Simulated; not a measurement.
Defect migration in wurtzite AlN: interstitial H, charge state -1. Calculation: PBE, PAW (plane waves to 420 eV).

Cell of 72 host sites held at the relaxed PBE lattice; the Γ point alone; Fermi-Dirac width 0.01 eV, spin-restricted; finite-size errors left in. Static, classical nuclei. The charge state is imposed; whether it is stable for some Fermi level was not computed. Sites that were not tried may lie lower.

Barriers: single points on a 2×2×2 k-point mesh shifted by half a step along c at the bands' geometries (they differ from the bands' own by up to 0.11 eV, and are uncertain by about as much).

Relaxed starting cell (atoms counted from 1):

```
Al36HN36
1.0
    9.39076     0.00000     0.00000
   -4.69538     8.13264     0.00000
    0.00000     0.00000    10.03632
Al N H
36 36 1
Cartesian
  1.56018   0.90123   2.49434
  1.57977   0.91246   7.47661
  0.00081   3.63006   2.49660
  0.00075   3.60116   7.53983
 -1.55146   6.31891   2.49678
 -1.57685   6.33341   7.53957
  4.69610   0.89936   2.47625
  4.69612   0.90934   7.50654
  3.12657   3.61798   2.47673
  3.13511   3.61308   7.50634
  1.55313   6.31894   2.49700
  1.57825   6.33340   7.53972
  7.83200   0.90126   2.49446
  7.81248   0.91242   7.47663
  6.26567   3.61805   2.47634
  6.25729   3.61311   7.50624
  4.69615   6.33289   2.49446
  4.69608   6.31040   7.47680
  0.00078   1.81498   4.98730
  0.00083   1.67491  10.04772
 -1.56119   4.52088   5.01482
 -1.56158   4.52072  10.01301
 -3.12369   7.22654   4.98693
 -3.24493   7.29662  10.04843
  3.13771   1.81201   4.98323
  3.13908   1.81284  10.00008
  1.56272   4.52089   5.01525
  1.56311   4.52065  10.01298
  0.00076   7.22631   5.01547
  0.00063   7.22661  10.01271
  6.25453   1.81205   4.98300
  6.25324   1.81284  10.00006
  4.69612   4.51139   4.98337
  4.69613   4.50984  10.00000
  3.12511   7.22655   4.98721
  3.24599   7.29637  10.04811
  1.57026   0.90713   4.41331
  1.63644   0.94517   9.35119
  0.00084   3.62865   4.42139
  0.00076   3.58187   9.45334
 -1.55284   6.31972   4.42151
 -1.59353   6.34302   9.45315
  4.69612   0.89748   4.39586
  4.69615   0.90800   9.42284
  3.12490   3.61900   4.39610
  3.13396   3.61372   9.42275
  1.55439   6.31975   4.42166
  1.59489   6.34301   9.45326
  7.82201   0.90711   4.41336
  7.75590   0.94505   9.35129
  6.26726   3.61897   4.39591
  6.25830   3.61372   9.42269
  4.69599   6.32128   4.41338
  4.69590   6.24516   9.35139
  0.00066   1.84209   1.95723
  0.00071   1.80976   6.89780
 -1.56275   4.52002   1.90239
 -1.56402   4.51914   6.93495
 -3.09999   7.21280   1.95757
 -3.12814   7.22908   6.89753
  3.12949   1.80729   1.89392
  3.14614   1.81691   6.88682
  1.56437   4.51995   1.90237
  1.56562   4.51920   6.93523
  0.00083   7.22805   1.90219
  0.00081   7.22968   6.93538
  6.26276   1.80735   1.89381
  6.24612   1.81687   6.88673
  4.69610   4.52076   1.89382
  4.69609   4.50168   6.88697
  3.10146   7.21292   1.95725
  3.12954   7.22914   6.89776
  0.00072   0.00118   0.60342
```
Cell charge -1.

End state 1 differs by these moves (Å; atoms that move under 0.08 Å are left out):

| atom | element | Δx | Δy | Δz |
|---|---|---|---|---|
| 2 | Al | -0.13 | -0.07 | 0.08 |
| 14 | Al | 0.13 | -0.07 | 0.08 |
| 18 | Al | 0.00 | 0.15 | 0.08 |
| 20 | Al | 0.00 | 0.13 | -0.01 |
| 24 | Al | 0.11 | -0.06 | -0.01 |
| 36 | Al | -0.11 | -0.06 | -0.01 |
| 38 | N | -0.04 | -0.02 | 0.15 |
| 50 | N | 0.04 | -0.02 | 0.15 |
| 54 | N | 0.00 | 0.05 | 0.15 |
| 56 | N | 0.00 | 0.08 | -0.04 |
| 60 | N | 0.07 | -0.04 | -0.04 |
| 62 | N | -0.04 | -0.02 | 0.07 |
| 68 | N | 0.04 | -0.02 | 0.07 |
| 70 | N | 0.00 | 0.05 | 0.07 |
| 72 | N | -0.07 | -0.04 | -0.04 |
| 73 | H | 0.00 | 0.00 | -2.49 |

Task: Predict the forward and backward barriers to end state 1 from PBE, PAW.

Result: forward 1.89 eV, backward 1.89 eV; at the saddle point atom 73 has neighbours 3 Al at 1.84; 3 N at 2.02 Å. The saddle point's order was not checked, and it lies on a symmetry element of the cell, where a band can be held.
